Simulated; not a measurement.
Start from PbTiO3 (space group P4mm, No. 99; a = 3.8419 Å, c = 4.4871 Å).

Method: r2SCAN, no SOC.

Before the change:

The band gap is 2.15 eV. The lattice parameter a comes out as 3.842 Å and the smallest direct gap comes out as 3.16 eV.

One thing is altered: cell and atoms relaxed at a pressure of 7 GPa.

Q: How does this affect the band gap, lattice parameter a and smallest direct gap?

A: The band gap shrinks by 0.21 eV (2.15 eV → 1.94 eV); the lattice parameter a grows by 0.028 Å, from 3.842 Å to 3.870 Å; the smallest direct gap shrinks by 0.974 eV, from 3.16 eV to 2.18 eV.

Spin-orbit coupling, missing from the scalar runs, can matter with Pb. Load acts through the strain it causes; cell and atoms are relaxed under it. Stability against distortions was not tested. Competing high-pressure phases were not computed. All final runs are without spin polarisation.
